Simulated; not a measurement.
Several settings converged on VFe3 (I4mm, 4 atoms in the cell)

```xyz
4
Lattice="-2.0335 2.0335 2.8826 2.0335 -2.0335 2.8826 2.0335 2.0335 -2.8826" Properties=species:S:1:pos:R:3 pbc="T T T"
V      0.0000     0.0000     2.9326
Fe     0.0000     2.0335     1.4413
Fe     2.0335     0.0000     1.4413
Fe     0.0000     0.0000     0.0000
```
Moments meant for the start (each program seeds them in its own way; μB, in the order of the atoms V Fe Fe Fe): 2.0 4.0 4.0 4.0.

Base method: LDA (PW92), default PAW files made with PBE (plane waves).

Base settings: basis.ecutwfc = 420 eV; kpoints.mp_grid.grid = 5 5 5; hamiltonian.xc = lda; hamiltonian.pseudopotentials = {kind: paw} (the program's default PAW files); magnetization.spin_polarized = true; scf.occupations.method = gaussian; scf.occupations.width = 0.1 eV.

The count of work is k-points × plane waves × bands × iterations; it is no time. Core times come from one kind of shared machine, to one figure; runs under 30 s give none.

**The cutoff for other potential files**

Level: DFT, LDA (PW92), plane waves, harder PAW files (source: dft) made with PBE.

In this ladder: hamiltonian.pseudopotentials = {kind: paw, source: dft}.

The second cell is the first with its lattice scaled by 0.98.

The mesh stays at the base's, so the ladder's end is converged at best in this setting alone.

The first pressure column holds the program's estimate of the finite-basis (Pulay) stress, which hides part of the cutoff error; the other is without it.

Only quantities that move along the ladder and can be compared are tabulated.

| basis.ecutwfc | free energy less the last step's (meV/atom) | energy of the compressed cell less the first (meV/atom) | pressure (GPa) | pressure without the Pulay estimate (GPa) | largest difference of a force vector from the last step's (eV/Å) | count of work / last |
|---|---|---|---|---|---|---|
| 380 eV | 6344.54 | -138.02 | -39.98 | -375.55 | 0.591 | 0.11 |
| 465 eV | 1577.87 | -66.76 | -17.77 | -131.90 | 0.085 | 0.14 |
| 590 eV | 176.41 | -74.54 | -22.17 | -39.11 | 0.025 | 0.19 |
| 715 eV | 13.13 | -70.03 | -21.13 | -23.12 | 0.002 | 0.29 |
| 845 eV | 0.58 | -70.27 | -21.18 | -21.27 | 0.000 | 0.35 |
| 1015 eV | 0.11 | -70.25 | -21.17 | -21.18 | 0.000 | 0.42 |
| 1265 eV | 0.05 | -70.26 | -21.17 | -21.18 | 0.000 | 0.64 |
| 1690 eV | 0.00 | -70.26 | -21.17 | -21.18 | 0.000 | 1.0 |

Coarsest basis.ecutwfc that holds the pressure without the Pulay estimate within 0.5 GPa of the last step, with all finer ones: 845 eV, at 0.35 of the last step's count of work; the step before is off by 1.9 GPa.

Coarsest basis.ecutwfc that holds the free energy within 0.5 meV/atom of the last step, with all finer ones: 1015 eV, at 0.42 of the last step's count of work; the step before is off by 0.58 meV/atom.

Coarsest basis.ecutwfc that holds the pressure within 0.5 GPa of the last step, with all finer ones: 715 eV, at 0.29 of the last step's count of work; the step before is off by 0.99 GPa.

The energy difference between the two cells stays within 1 meV/atom of the last step's from 715 eV on, the total only from 845 eV on: much of the error is common to both cells and cancels.

At the lowest cutoff the pressure without the Pulay estimate lies 354 GPa under the last step's, the usual sign of Pulay stress in an incomplete plane-wave basis.

**The relaxed cell against the cutoff**

On VFe3 (I4/mmm, 4 atoms in the cell): atoms on their sites.

In this ladder: relax = cell and atoms.

The mesh stays at the base's, so the ladder's end is converged at best in this setting alone.

Only quantities that move along the ladder and can be compared are tabulated.

| basis.ecutwfc | relaxed volume (Å³/atom) | relaxation steps | core time / last (rough) |
|---|---|---|---|
| 295 eV | 10.934 | 58 | 3 |
| 355 eV | 10.758 | 10 | 0.7 |
| 420 eV | 10.740 | 8 | 0.6 |
| 505 eV | 10.739 | 5 | 0.5 |
| 630 eV | 10.739 | 5 | 0.8 |
| 840 eV | 10.738 | 5 | 1 |

Coarsest basis.ecutwfc that holds the relaxed volume within 0.054 Å³/atom of the last step, with all finer ones: 355 eV; the step before is off by 0.20 Å³/atom.

At the lowest cutoff the cell relaxes to a volume 1.8 % larger than at the highest. The program relaxes on a stress corrected for the finite basis.

On the base run: the starting cell comes from a database of computed structures (which also holds hypothetical and non-ambient phases and stackings), without a prior relaxation at this level. Its lattice was rescaled by up to half a per cent. One atom was moved a little off its site on purpose. The magnetic order is the one reached from the typed start; others were not searched systematically. The program warned that a starting moment was not kept.

Left out of this page: 2 runs of the series stopped by limits of time or memory.

Keys are those of the program.
